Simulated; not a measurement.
# A series of runs on the (100) slab of Ga (cut from a parent of space group no. 63; 8 atoms in the cell)

```
CELL_PARAMETERS angstrom
      4.65326     0.00000     0.00000
      0.00000     4.48825     0.00000
      0.00000     0.00000    22.29610
ATOMIC_POSITIONS crystal
  Ga 0.67573 0.25106 0.47112
  Ga 0.33522 0.75063 0.35891
  Ga 0.32355 0.74867 0.47059
  Ga 0.66695 0.24743 0.35847
  Ga 0.16759 0.24833 0.63955
  Ga 0.82689 0.75398 0.52924
  Ga 0.83361 0.75628 0.64182
  Ga 0.17045 0.24362 0.53031
```

Base run A: LDA (PW92), PAW files made with PBE, self-consistent single point.

Its settings: basis.ecutwfc = 420 eV; kpoints.mp_grid.grid = 5 5 1; hamiltonian.xc = lda; hamiltonian.pseudopotentials = {kind: paw} (the program's default PAW files); scf.occupations.method = fermi_dirac; scf.occupations.width = 0.136 eV.

The starting cell comes from a database of computed structures (which also holds hypothetical and non-ambient phases and stackings), without a prior relaxation at this level. The slab is cut from that crystal, and its faces are unrelaxed. Its atoms were displaced at random.

ΔF is the free energy per atom less that of run A. 

```csv
run,change,ΔF (meV/atom),largest force (eV/Å),iterations
A,base,0.00,0.596,9
B,scf.mixing.preconditioner: default (the program chose LDOS) → none,0.00,0.596,14
C,scf.mixing.preconditioner: default (the program chose LDOS) → kerker,0.00,0.596,33
D,scf.mixing.preconditioner: default (the program chose LDOS) → kerker_dos,0.00,0.596,20
E,scf.mixing.preconditioner: default (the program chose LDOS) → resta; scf.mixing.eps_inf: default → 5,0.00,0.596,11
F,scf.mixing.preconditioner: default (the program chose LDOS) → ldos,0.00,0.596,9
G,scf.mixing.preconditioner: default (the program chose LDOS) → local_kerker,0.00,0.596,11
H,scf.mixing.preconditioner: default (the program chose LDOS) → kerker; scf.mixing.q_tf: default → 0.2,0.00,0.596,14
I,scf.mixing.preconditioner: default (the program chose LDOS) → kerker; scf.mixing.q_tf: default → 0.5,0.00,0.596,16
J,scf.mixing.preconditioner: default (the program chose LDOS) → kerker; scf.mixing.q_tf: default → 1.5,0.00,0.596,21
```

Runs B, C, D, E, F, G, H, I, J ended on the same solution as A (within 1 meV/atom). The fewest iterations to that state were 9 (A, F); the most were 33.

Keys are those of the program.
